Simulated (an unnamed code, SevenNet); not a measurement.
## SrO₂ (I4/mmm, No. 139; cell taken from a computed entry): properties by level of theory

| level (code) | lattice parameter a (Å) | lattice parameter c (Å) |
|---|---|---|
| SevenNet-l3i5 | … | … |
| PBE (unnamed code) | 3.564 | … |
| PBEsol (unnamed code) | … | 6.614 |
| PBE-D4 (unnamed code) | 3.544 | … |

Problem. Some entries are withheld; supply them.

Solution. 
- SevenNet-l3i5, lattice parameter a (Å): 3.579
- SevenNet-l3i5, lattice parameter c (Å): 6.754
- PBE (unnamed code), lattice parameter c (Å): 6.814
- PBEsol (unnamed code), lattice parameter a (Å): 3.514
- PBE-D4 (unnamed code), lattice parameter c (Å): 6.725

Caveats: the relaxation could not lower the start's symmetry, so the cell can be a saddle point above a distorted one (SevenNet-l3i5, PBE, PBEsol, PBE-D4). The unnamed code's density-functional and Hartree–Fock values are scalar-relativistic unless marked +SOC, with PAW data made under PBE.

Computed values are for the static lattice.
